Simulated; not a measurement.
Step 11 of the relaxation of N interstitial started at a bond centre in alpha quartz, charge 0: positions (Å) and forces (eV/Å). Calculation: PBE, PAW (plane waves to 420 eV). 2×2×2 Γ-centred k-points, spin-polarised from a moment of 1 μB. The relaxation began from host sites, with small random moves. Other starts of this defect can end lower.

```
73
Lattice="10.0423 0.0000 0.0000 -5.0211 8.6968 0.0000 0.0000 0.0000 11.0190" Properties=species:S:1:pos:R:3:forces:R:3 pbc="T T T"
Si    -1.3678     2.1878     2.0441    0.3344    0.0177   -0.2103
Si     2.3480     0.0357     3.6814    0.0102    0.0004   -0.0135
Si     1.4407     2.2386    -0.1433   -0.2254    0.0271    0.1365
O     -1.2729     3.3158     3.1997    0.0455   -0.0509   -0.0515
O      0.4355     1.0160     0.5631    0.0284   -0.0234    0.1555
O      1.3949     1.1764     4.3457   -0.0048   -0.0007    0.0208
O      0.8113     3.7096     4.8503   -0.0195   -0.0035   -0.0281
O      3.3178     0.7003     2.5545    0.0151    0.0079    0.0325
O      2.8470     2.4941     0.6267    0.0999    0.0525   -0.0192
Si    -1.1761     2.0716     7.3460   -0.0017   -0.0003    0.0438
Si     2.5000     0.0253     9.0483   -0.0304    0.0234    0.0111
Si     1.3186     2.3094     5.5175    0.0261   -0.0218    0.0167
O     -1.0982     3.2474     8.4702   -0.0064    0.0145   -0.0441
O      0.2789     1.8167     6.6677   -0.0095   -0.0045   -0.0213
O      1.7285     1.3701     9.5076    0.0636    0.0588   -0.0036
O      0.7791     3.6311    10.3291    0.0843    0.0519   -0.1999
O      3.5114     0.5560     7.8812    0.0243   -0.0339   -0.0245
O      2.7844     2.5292     6.1919   -0.0065    0.0001   -0.0148
Si    -3.7373     6.4452     1.8438    0.0038    0.0442   -0.0581
Si    -0.1812     4.4008     3.7570    0.0567    0.0203   -0.0427
Si    -1.2243     6.6533    -0.0163   -0.0131    0.0222   -0.0322
O     -3.6255     7.6210     2.9698    0.0108   -0.0043    0.0126
O     -2.3011     6.2171     1.1221    0.0002   -0.0269    0.0176
O     -1.0729     5.5673     4.4246   -0.0120   -0.0201   -0.0098
O     -1.7587     8.0671     4.8537   -0.0216    0.0120    0.0107
O      0.7050     5.0182     2.5340    0.0053   -0.0125    0.0504
O      0.2131     6.9122     0.7005   -0.0108    0.0031    0.0259
Si    -3.7469     6.4319     7.3755   -0.0047    0.0231    0.0608
Si    -0.1414     4.3469     9.1931   -0.0179    0.0040    0.1149
Si    -1.2407     6.7016     5.5669   -0.0155    0.0338    0.0466
O     -3.5786     7.6264     8.4694   -0.0016    0.0116   -0.0367
O     -2.3097     6.1573     6.6673    0.0053    0.0000   -0.0271
O     -1.0988     5.4598     9.9013    0.0007    0.0028   -0.0057
O     -1.6880     8.0374    10.2750    0.0248   -0.0122   -0.0110
O      0.7979     5.0649     8.0731    0.0098    0.0155   -0.0222
O      0.1942     6.9703     6.2751    0.0099   -0.0129   -0.0120
Si     3.8419     2.0607     1.8362   -0.0915   -0.0264   -0.0634
Si     7.3422    -0.0362     3.7069   -0.0048   -0.0745   -0.0151
Si     6.3309     2.2882     0.0406    0.0174    0.0051   -0.0518
O      3.9442     3.2544     2.9410    0.0268   -0.0096    0.0110
O      5.3000     1.7607     1.1825    0.0074   -0.0151    0.0297
O      6.3953     1.0667     4.4234   -0.0072    0.0208    0.0092
O      5.8862     3.6483     4.7620    0.0048    0.0154    0.0022
O      8.2502     0.7243     2.5838    0.0510   -0.0075    0.0150
O      7.7343     2.6337     0.8001    0.0347    0.0440    0.0036
Si     3.8651     2.0473     7.3173   -0.0176   -0.0134    0.0268
Si     7.4295     0.0066     9.1968    0.0277   -0.0010    0.0411
Si     6.3729     2.2893     5.4993    0.0144   -0.0074    0.0352
O      3.9397     3.1823     8.4882    0.0025    0.0072    0.0049
O      5.3417     1.8977     6.6768   -0.0226   -0.0254   -0.0094
O      6.5240     1.1386     9.9302   -0.0041    0.0100    0.0136
O      5.8104     3.6488    10.3453   -0.0086   -0.0147    0.0046
O      8.3778     0.6950     8.0640   -0.0047   -0.0094   -0.0257
O      7.8354     2.5234     6.1665    0.0048    0.0025   -0.0271
Si     1.2456     6.3933     1.8471    0.0061    0.0284   -0.0450
Si     4.9057     4.3473     3.6699   -0.0157    0.0099   -0.0020
Si     3.7694     6.5770     0.0170    0.0055    0.0352    0.0075
O      1.3850     7.5401     2.9992    0.0051    0.0174    0.0106
O      2.6920     6.1263     1.1549    0.0043   -0.0280    0.0134
O      3.9438     5.4279     4.4121    0.0036    0.0005   -0.0045
O      3.3140     7.9777     4.7957    0.0011    0.0059    0.0083
O      5.8564     5.0602     2.5616   -0.0011   -0.0130    0.0174
O      5.2068     6.8444     0.7184   -0.0068   -0.0487    0.0070
Si     1.2775     6.4503     7.3724   -0.0050    0.0241    0.0207
Si     4.8585     4.3180     9.2040   -0.0043    0.0149    0.0147
Si     3.7911     6.6056     5.5257    0.0182   -0.0100    0.0068
O      1.4267     7.6178     8.4948    0.0036   -0.0178   -0.0162
O      2.6984     6.1501     6.6405   -0.0082    0.0024   -0.0014
O      3.8738     5.3982     9.9171   -0.0051   -0.0172   -0.0096
O      3.3239     7.9584    10.3110   -0.0160    0.0063   -0.0065
O      5.8025     5.0639     8.1034   -0.0047   -0.0086   -0.0248
O      5.2149     6.8973     6.2507    0.0007   -0.0206   -0.0232
N      0.2837     2.1220     1.3958   -0.4696   -0.1013    0.1535
```

The cell's energy here lies 0.60 eV above the relaxed end, reached after 21 steps.
